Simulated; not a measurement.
Consider a 16-atom cell of (Ga,Si)(N,C) started in the wurtzite structure, site fractions Ga 0.500, Si 0.500, N 0.500, C 0.500, short-range order -0.33 among the nearest mixed sites (0 is random, a negative value favours unlike neighbours), space group Pna2_1 at the end, an ordered arrangement that its symmetry holds. Its start:

```xyz
16
Lattice="6.3218 0.0000 0.0000 0.0000 5.5478 0.0000 0.0000 0.0000 4.9933" Properties=species:S:1:pos:R:3 pbc="T T T"
Ga    -0.0533     1.8621    -0.0151
Si     3.1772     1.8060     0.0007
Ga     1.6338     4.6360    -0.0151
Si     4.7251     4.5799     0.0007
Si     1.5642     0.9679     2.4973
Ga     4.7947     0.9118     2.4815
Ga     3.1076     3.6857     2.4815
Si     0.0162     3.7418     2.4973
C      0.0765     1.9630     1.9728
N      3.0391     1.7295     1.7967
C      1.5040     4.7369     1.9728
N      4.8632     4.5034     1.7967
N      1.7023     1.0444     4.2933
C      4.6649     0.8109     4.4695
C      3.2374     3.5848     4.4695
N     -0.1218     3.8183     4.2933
```

The mixing enthalpy is taken against the end members in the wurtzite type (which need not be the stable form of CSi), relaxed in the same cell and mesh.

Methods: PBE (plane waves to 420 eV, PAW); HSE06 (plane waves to 420 eV, PAW). Geometries and values that name no level are of the first. No spin–orbit coupling; PBE gaps are too small against experiment. Its k-point mesh 3×4×4, Fermi–Dirac width 0.01 eV. HSE06 ran on meshes of its own (2×3×3); its edges and gaps are taken over the mesh and over extra points off it, mostly where PBE has its edges.

| end member | weight | volume per atom (Å³) | PBE gap (eV) |
|---|---|---|---|
| GaN | 0.500 | 11.76 | 1.71 |
| CSi | 0.500 | 10.50 | 2.31 |

Predict the alloy's volume, bond lengths, mixing enthalpy and gap.


* **volume per atom**: 11.01 Å³
* **Ga–N bonds (within 1.22 times the sum of covalent radii)**: 2.053 Å on average, from 2.041 to 2.065 (8)
* **C–Ga bonds (within 1.22 times the sum of covalent radii)**: 2.009 Å on average, from 2.006 to 2.012 (8)
* **N–Si bonds (within 1.22 times the sum of covalent radii)**: 1.818 Å on average, from 1.809 to 1.827 (8)
* **C–Si bonds (within 1.22 times the sum of covalent radii)**: 1.847 Å on average, from 1.844 to 1.850 (8)
* **mixing enthalpy per site of the first mixed sublattice**: -54 meV
* **departure of the mean lattice parameter from Vegard's line**: -0.3 %
* **PBE gap over the mesh and listed points off it**: 3.34 eV
* **HSE06 gap (2×3×3 mesh)**: 4.41 eV
